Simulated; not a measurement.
**F on the 1x1 (01-12) surface of corundum (cut with top plane 2 O), one in a 1x1 cell, started at the site 'top Al'**

Host crystal: corundum, with a band gap (PBE, scalar-relativistic without spin-orbit coupling).

These are PBE (plane waves to 420 eV, PAW) values and carry that method's errors.

Set-up: 31 atoms, 9.1 Å thick at the start under the adsorbate (thin: gaps and levels are the slab's own); mesh 4x4x1; 0.01 eV smearing; dipole correction on; 14 atoms held, the rest relaxed; no symmetry held; spin-polarised, ending with about 1.0 μB a cell, a value that depends on the mesh; orders that need a larger cell were not tried, no spin-orbit, no U, no dispersion correction. Its gap by band count is narrow, 0.04 eV on this mesh, and the smearing reaches across it. At the end it is bonded to Al. In PBE it is, or lies within 0.03 eV of, the lowest of the starts that converged.

```yaml
energy of the end state, in which the adsorbate broke or entered a bond of the host, against ½ F2(g): -1.77 eV
change_of_the_step_from_the_bottom_to_the_top_vacuum_level_against_the_clean_slab: 2.66 eV
energy_released_by_relaxation: 1.41 eV
height of the binding atom over the mean of the host atoms within 0.3 Å of the top one: 1.543 Å
largest_move_of_a_host_atom: 0.44 Å
caution: the clean host was not checked against rearrangement in a larger or rattled cell
note: in the relaxation the adsorbate left its starting site by 0.9 Å
cost: very roughly 15 core-minutes
```

A negative adsorption energy means that the adsorbate is more stable on the surface than in its reference.
